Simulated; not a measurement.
Start from KF in the rock salt structure (space group Fm-3m, No. 225; a = 5.307 Å). Axes: x, y, z lie along the cube axes.

Computed with PBEsol/PAW, no SOC.

Perturbation: the cell is stretched by 2.50 % along z with no lateral relaxation, atoms relaxed at fixed cell.

Predict the stress tensor and what it implies for the stiffness.

Stress of the strained cell less that of the base (GPa, compression positive):
```
  -0.35    0.00    0.00
   0.00   -0.35    0.00
   0.00    0.00   -1.46
```

Then −Δσ_ii/ε with ε = 0.0250 gives secant stiffness values (nonlinear terms included at this strain): C33 ≈ 58 GPa, C13 ≈ 14 GPa and C23 ≈ 14 GPa.

Whether these cells are dynamically stable was not tested.
